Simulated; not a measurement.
Variants of one calculation on the (001) slab of AlAs (cut from a parent of space group no. 216; 8 atoms in the cell)

```xyz
8
Lattice="4.1093 0.0000 0.0000 -4.1093 4.1093 0.0000 0.0000 0.0000 19.9327" Properties=species:S:1:pos:R:3 pbc="T T T"
Al     0.0000     0.0000     9.2569
Al    -2.0547     2.0547     6.4190
Al     0.0000     0.0000    14.9327
Al    -2.0547     2.0547    12.0948
As     0.0000     2.0547     5.0000
As     2.0547     0.0000     7.8379
As     0.0000     2.0547    10.6758
As     2.0547     0.0000    13.5137
```

Base run A: PBEsol, PAW files made with PBE run with an electronic-structure code, self-consistent single point.

Its settings: kpoints.mp_grid.grid = 6 6 1; hamiltonian.xc = pbesol; hamiltonian.pseudopotentials = {kind: paw} (the program's default PAW files); scf.occupations.method = fermi_dirac; scf.occupations.width = 0.1 eV; efield.axis = 3; efield.dipole_correction = true.

The starting cell comes from a database of computed structures (which also holds hypothetical and non-ambient phases and stackings), without a prior relaxation at this level. The slab is cut from that crystal, and its faces are unrelaxed. Its lattice was rescaled in the plane by a random factor within 2.5 % of one. Spin polarisation is off, though cut faces can carry moments; the slab shows no gap.

ΔF is the free energy per atom less that of run A. 

| run | change | ΔF (meV/atom) | largest force (eV/Å) | k-points | valence electrons |
|---|---|---|---|---|---|
| A | base | 0.00 | 0.361 | 16 | 72 |
| B | scf.occupations.width: 0.1 eV → 0.01 eV | 10.8 | 0.436 | 16 | 72 |
| C | 3 x 1 x 1 supercell, mesh divided to match; kpoints.mp_grid.grid: 6 6 1 → 2 6 1 | 0.00 | 0.361 | 8 | 216 |
| D | kpoints.mp_grid.grid: 6 6 1 → 22 22 1 | -0.39 | 0.363 | 144 | 72 |
| E | kpoints.mp_grid.grid: 6 6 1 → 5 5 1; kpoints.mp_grid.shift: default → 0.5 0.5 0 | -2.2 | 0.388 | 9 | 72 |
| F | scf.mixing.algorithm: default (the program chose MSR1) → broyden; scf.mixing.beta: default → 1 | 0.00 | 0.361 | 16 | 72 |
| G | scf.mixing.preconditioner: default (the program chose LDOS) → kerker | 0.00 | 0.361 | 16 | 72 |

Run F against A: The free energy hardly moves (within 1 meV/atom) and the largest force stays at 0.361 eV/Å.

Run B against A: The free energy goes up by 10.8 meV/atom, mostly because the smearing's entropy term (−TS) nearly vanishes, and the largest force goes from 0.361 to 0.436 eV/Å. The slab has no gap, and so narrow a width needs a denser mesh than 6 6 1. None was run at 0.01 eV, so the change in force may come largely from the mesh.

Keys are those of the program.
